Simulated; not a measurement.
# GaN, response to strain

The reference is GaN in the zinc blende structure (space group F-43m, No. 216).

```
CELL_PARAMETERS angstrom
      0.00000     2.27425     2.27425
      2.27425     0.00000     2.27425
      2.27425     2.27425     0.00000
ATOMIC_POSITIONS crystal
  Ga 0.00000 0.00000 0.00000
  N  0.25000 0.25000 0.25000
```

Cartesian axes are those of the cell as printed.

Strains are applied to the cell and any free atomic positions relax; under biaxial strain the out-of-plane vector relaxes too.

Computed with PBE/PAW, spin-orbit coupling left out.

Notes on the quantities. energy relative to the base: free energy F.

| variant | band gap | energy relative to the base | volume per atom |
|---|---|---|---|
| base | 1.54 eV | 0 meV/atom | 11.76 Å³ |
| biaxial strain −1.67 %, plane normal [111], relaxed out of plane | 1.64 eV | +8.7 meV/atom | 11.45 Å³ |
| biaxial strain −0.83 %, plane normal [111], relaxed out of plane | 1.60 eV | +2.1 meV/atom | 11.61 Å³ |
| biaxial strain −0.42 %, plane normal [111], relaxed out of plane | 1.57 eV | +0.6 meV/atom | 11.68 Å³ |
| biaxial strain +0.42 %, plane normal [111], relaxed out of plane | 1.47 eV | +0.5 meV/atom | 11.84 Å³ |
| biaxial strain +0.83 %, plane normal [111], relaxed out of plane | 1.41 eV | +2.0 meV/atom | 11.92 Å³ |
| biaxial strain +1.25 %, plane normal [111], relaxed out of plane | 1.34 eV | +4.6 meV/atom | 12.00 Å³ |
| biaxial strain +1.67 %, plane normal [111], relaxed out of plane | 1.27 eV | +8.1 meV/atom | 12.08 Å³ |
| biaxial strain +2.08 %, plane normal [111], relaxed out of plane | 1.21 eV | +12 meV/atom | 12.16 Å³ |
| biaxial strain +2.50 %, plane normal [111], relaxed out of plane | 1.14 eV | +18 meV/atom | 12.24 Å³ |

Gaps are Kohn–Sham eigenvalue differences; semilocal functionals usually give less than the measured gap. No phonon test of stability was made. This is not the structure that GaN has at room temperature and ambient pressure.
